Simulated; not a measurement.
Base system: TeO$_{2}$ (space group P4_12_12, No. 92; a = 4.8366 Å, c = 7.4692 Å).

All numbers come from PBEsol, no spin-orbit coupling.

One change was made to it. Results:

| quantity | base | after |
|---|---|---|
| density | 6.07 g/cm³ | 6.98 g/cm³ |
| shortest interatomic distance | 1.911 Å | 1.931 Å |

Question: Which of these changes matches the shifts?
A. pressure 10 GPa
B. pressure 1.5 GPa
C. pressure 0.3 GPa

Answer: A, pressure 10 GPa. For comparison, the density in the other runs: pressure 0.3 GPa gives 6.11 g/cm³; pressure 1.5 GPa gives 6.26 g/cm³.

Load acts through the strain it causes; cell and atoms are relaxed under it. No phonon test of stability was made. No other phases were tried under pressure.
